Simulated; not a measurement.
```xyz
1
Lattice="2.2843 0.0000 0.0000 0.0000 2.2843 0.0000 0.0000 0.0000 2.2843" Properties=species:S:1:pos:R:3 pbc="T T T"
Ni     0.0000     0.0000     0.0000
```
Starting moments (μB, in the order of the record's atoms Ni): 1.0.

**Question.** Started from parallel moments at a Fermi-Dirac width of 0.03 eV, does a moment survive in PBEsol?

**Answer.** Yes: total moment 0.51 μB a cell, absolute 0.54 μB. A nonmagnetic transport calculation would be of the wrong state; other orders weren't tried.

Spin-orbit coupling is left out.

Ni (Pm-3m) is not the form stable at room temperature and pressure; it is a metastable, high-pressure, high- or low-temperature or hypothetical form.
